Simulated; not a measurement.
Take TaC in the rock salt structure (space group Fm-3m, No. 225; a = 4.4628 Å; relaxed with 0.1 eV smearing) as the base. Axes: x, y, z lie along the cube axes.

Method: r2SCAN (plane waves to 500 eV, PAW, without spin-orbit coupling), earlier PAW set.

For the base:

```
Quantity                           Result
-----------------------------  ----------
Shortest interatomic distance  4.217 bohr
```

One thing is altered: tensile biaxial strain of 4.61 % in the plane normal to [111], as in epitaxy on a mismatched substrate; the out-of-plane cell vector and the atoms relax.

Predict the new energy relative to the base.

The energy goes up by 88 meV/atom.

Predict the new ratio −ε⊥/ε∥.

The ratio −ε⊥/ε∥ is 0.67.

How does this affect the shortest interatomic distance?

The shortest interatomic distance grows by 0.089 bohr, from 4.217 bohr to 4.306 bohr.

Predict the new in-plane stress.

The mean in-plane stress (compression positive) is -26.0 GPa.

Whether these cells are dynamically stable was not tested. All final runs are without spin polarisation. An odd electron count without spin: TaC.

The program is a quantum-chemistry and plane-wave code.
